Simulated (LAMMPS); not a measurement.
Quenches at 1e+14 K/s across the composition of Cu (fcc) with a share x of Cu sites Ni; each row starts from its own melt temperature.

All values are model results, not measurements: classical MD, pair style eam, the elements' _smf7.eam files (smf7) (LAMMPS).

| x | density | state |
|---|---|---|
| 0.1 | 8.48 g/cm³ (one sample) | glass |
| 0.25 | 8.38 g/cm³ (one sample) | glass |
| 0.5 | 8.33 g/cm³ (one sample) | glass |
| 0.75 | 8.40 g/cm³ (one sample) | glass |
| 0.9 | 8.49 g/cm³ (one sample) | partly crystallised |

Caution (row 0.9): the cell keeps the atom count and shape of the starting crystal, which eases freezing.
